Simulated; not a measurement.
Some atoms of an NVE trajectory of LiF (rock salt), cell Li32F32, with the crystal as the starting point [in the run: it stayed crystalline; mean temperature 852 K (target 840 K); density 2.20 g/cm³, volume +20 % from the start crystal's]; time step 1.5 fs, velocity Verlet. These are PBE (plane waves, PAW) values and carry that method's errors. On the run's last frame a denser k-mesh moved the forces by 0.002 eV/Å rms, the static pressure by -0.04 GPa and the free energy by -1 meV/atom, which is about how far such values are converged.

```json
[
 {"atom": "F8", "mass (u)": "18.998", "x y z (Å)": "0.26589 1.90198 -0.70070", "v (Å/fs)": "0.001491 -0.005208 -0.000873", "F (eV/Å)": "-0.4273 -0.0263 0.3121"},
 {"atom": "F32", "mass (u)": "18.998", "x y z (Å)": "0.03780 5.84534 3.92243", "v (Å/fs)": "0.003243 0.003117 -0.001239", "F (eV/Å)": "0.1916 0.6167 -0.4753"},
 {"atom": "F39", "mass (u)": "18.998", "x y z (Å)": "4.40657 -0.45330 1.78368", "v (Å/fs)": "-0.001354 -0.003689 0.006957", "F (eV/Å)": "-1.4037 0.1531 0.0821"},
 {"atom": "Li42", "mass (u)": "6.940", "x y z (Å)": "4.23676 1.97456 6.01183", "v (Å/fs)": "0.005703 -0.003221 0.013570", "F (eV/Å)": "0.5631 0.0761 0.1258"},
 {"atom": "F45", "mass (u)": "18.998", "x y z (Å)": "6.32780 -0.52871 3.74990", "v (Å/fs)": "0.000352 0.005031 -0.001844", "F (eV/Å)": "-0.2637 0.0184 -0.0242"},
 {"atom": "F55", "mass (u)": "18.998", "x y z (Å)": "4.58469 3.92110 1.72929", "v (Å/fs)": "-0.004474 0.006595 -0.004233", "F (eV/Å)": "-1.4843 -0.5864 -0.4158"}
]
```

Give their positions one step later.

x' = x + vΔt + FΔt²/(2m), with 1 eV/(Å·u) = 0.0096485 Å/fs².
| atom | x' y' z' (Å) |
|---|---|
| F8 | 0.26788 1.89415 -0.70183 |
| F32 | 0.04277 5.85037 3.92030 |
| F39 | 4.40374 -0.45875 1.79417 |
| Li42 | 4.24620 1.96985 6.03238 |
| F45 | 6.32818 -0.52115 3.74712 |
| F55 | 4.57713 3.93066 1.72270 |
